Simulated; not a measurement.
Relaxation of the outer planes of the (0001) surface of hexagonal (lonsdaleite) Ge in its 1x1 cell, outermost plane spacing 0.84 Å in the ideal cut.

All values below come from PBE (plane waves to 420 eV, PAW).

Slab: 8 atoms, 10.9 Å thick at the start; k 7x7x1, smearing 0.025 eV, dipole-corrected; all atoms relaxed; held to the start's symmetry, so lower structures may exist; no spin (no spin-polarised run to compare, though such a face may carry moments), no spin-orbit, no U. The slab shows no gap over 0.04 eV on its mesh.

| plane | atoms | bulk spacing to the next (Å) | relaxed spacing (Å) | change (%) | rumpling (Å) |
|---|---|---|---|---|---|
| 1 | Ge | 0.840 | 0.792 | -5.7 | 0.00 |
| 2 | Ge | 2.505 | 2.545 | 1.6 | 0.00 |
